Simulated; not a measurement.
The parent structure is Nb₂O₅ (space group C2/m, No. 12; a cell from a computed database, its experimental status unchecked).

```xyz
7
Lattice="6.4866 -1.9222 0.0000 6.4866 1.9222 0.0000 -0.0452 0.0000 4.0287" Properties=species:S:1:pos:R:3 pbc="T T T"
Nb    11.0350     0.0000     3.7557
Nb     1.8930     0.0000     0.2730
O     11.0352     0.0000     1.9782
O      1.8927     0.0000     2.0505
O      0.0000     0.0000     0.0000
O      8.8819     0.0000     0.0156
O      4.0461     0.0000     4.0131
```

Cartesian axes are those of the cell as printed.

The values are results of PBE, PAW, 420 eV (without spin-orbit coupling), earlier PAW set, not measurements.

Strains are applied to the cell and any free atomic positions relax; under biaxial strain the out-of-plane vector relaxes too.

One change was made to it. Results:

The smallest direct gap goes up by 0.089 eV, from 2.93 eV to 3.01 eV; the band gap shrinks by 0.03 eV (2.35 eV → 2.32 eV).

**Question.** Name the change that was made.
A) isotropic strain −0.55 %
B) biaxial strain −3.01 %, plane normal [001], relaxed out of plane
C) uniaxial strain ε_yy = −0.19 %
D) uniaxial strain ε_zz = −1.79 %
E) isotropic strain −1.30 %

**Answer.** E, isotropic strain −1.30 %. For comparison, the smallest direct gap in the other runs: biaxial strain −3.01 %, plane normal [001], relaxed out of plane gives 3.22 eV; uniaxial strain ε_zz = −1.79 % gives 2.89 eV; uniaxial strain ε_yy = −0.19 % gives 2.93 eV; isotropic strain −0.55 % gives 2.96 eV.

Whether these cells are dynamically stable was not tested.
